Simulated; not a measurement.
Start of a relaxation of zinc blende CdTe, (001) cell, strained to MgTe -2.0% (held in plane at the lattice of MgTe strained by -2 %):

```
CELL_PARAMETERS angstrom
      4.51120     0.00000     0.00000
      0.00000     4.51120     0.00000
      0.00000     0.00000     6.78814
ATOMIC_POSITIONS crystal
  Cd 0.00000 0.00000 0.00000
  Te 0.50000 0.00000 0.25000
  Cd 0.50000 0.50000 0.50000
  Te 0.00000 0.50000 0.75000
```

Computed with PBE (plane waves to 420 eV, PAW). Spin–orbit coupling is left out. Its k-point mesh 7×7×5, Fermi–Dirac width 0.01 eV.

Held fixed: cell quantities a, b, angles; free forces relaxed under 0.01 eV/Å.

### Question
What does it relax into, and how much energy is released?

### Answer
The energy falls by 0.009 eV, and the end has space group I-4m2, which the start had and the run cannot lower.

```
CELL_PARAMETERS angstrom
      4.51120     0.00000     0.00000
      0.00000     4.51120     0.00000
      0.00000     0.00000     6.91839
ATOMIC_POSITIONS crystal
  Cd 0.00000 0.00000 0.00000
  Te 0.50000 0.00000 0.25000
  Cd 0.50000 0.50000 0.50000
  Te 0.00000 0.50000 0.75000
```
